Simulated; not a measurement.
Input:

```yaml
crystal:
  lattice:
    - [3.58446, 0.00000, 0.00000]
    - [0.00000, 3.58446, 0.00000]
    - [0.00000, 0.00000, 5.17872]
  atoms:
    - { symbol: Zr, position: [0.00000, 0.00000, 0.00000] }
    - { symbol: Zr, position: [0.50000, 0.50000, 0.50000] }
    - { symbol: O, position: [0.00000, 0.50000, 0.25011] }
    - { symbol: O, position: [0.00000, 0.50000, 0.75011] }
    - { symbol: O, position: [0.50000, 0.00000, 0.24989] }
    - { symbol: O, position: [0.50000, 0.00000, 0.74989] }
```

No spin polarisation.

1.33 holes added to each cell, a density of 2.0×10^22 cm⁻³, with a uniform compensating background at fixed cell and a 300 K Fermi–Dirac width.

Computed with PBEsol, no SOC, earlier PAW set. Γ-centred 13×13×9 mesh, Fermi–Dirac width 0.0259 eV.

Problem. Predict the Fermi level from band edge, gap between the host's bands and gap character.

Solution. The Fermi level relative to the doped band's edge (positive inside the band; to 0.05 eV) is +0.60 eV, the gap between the host's bands is 3.83 eV and the gap character comes out as indirect, M → Γ.

Carriers are added with a uniform compensating background; total energy and stress of such cells depend on the potential's zero and are not compared; many-body gap narrowing is missing at this level. Stability against distortions was not tested. The cell was made from ZrO$_{2}$ (space group P4_2/nmc, No. 137) by this change: holes 2.0×10^22 cm⁻³. The atoms were then relaxed with the holes present and the lattice held fixed, which all but removed the oxygen displacements of the tetragonal phase and raised the symmetry to I4/mmm (No. 139). This is not the structure that ZrO2 has at room temperature and ambient pressure.
